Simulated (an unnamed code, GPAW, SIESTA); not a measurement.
## Code comparison for HgTe (F-43m, 2 atoms in the cell)

Relaxation of cell and atoms.

```yaml
crystal:
  lattice:
    - [0.00000, 3.28846, 3.28846]
    - [3.28846, 0.00000, 3.28846]
    - [3.28846, 3.28846, 0.00000]
  atoms:
    - { symbol: Hg, position: [0.00000, 0.00000, 0.00000] }
    - { symbol: Te, position: [0.25000, 0.25000, 0.25000] }
```

Shared settings, as the unnamed code writes them: kpoints.mp_grid.grid = 9 9 9; scf.occupations.method = fermi_dirac; scf.occupations.width = 0.05 eV. Potentials and cutoffs stand in the table.

| code | model | final volume (Å³/atom) | cutoff |
|---|---|---|---|
| GPAW | PBE, GPAW PAW datasets PBE (gpaw-data 1.0.1) | 36.66 | 550 eV |
| SIESTA | GGA PBE, numerical atomic orbitals DZP, PseudoDojo PBE standard norm-conserving potentials (rewritten from UPF to PSML) | 34.23 | grid 300 Ry |
| unnamed code | PBE, default PAW files | 36.81 | default |

On the unnamed code's run: spin-orbit coupling is off.

The spread over the programs that give each value: final volume within 2.58 Å³/atom.

SIESTA uses small atom-centred bases, whose incompleteness enters pressures, forces and empty levels differently from a plane-wave cutoff. The programs treat the finite-basis stress differently while the cell relaxes: the unnamed code adds an estimate of it.

The starting cell has typed, rounded lattice constants, without a prior relaxation at this level. Its lattice was rescaled by a random factor within 2.5 % of one.

Keys are those of the unnamed code.
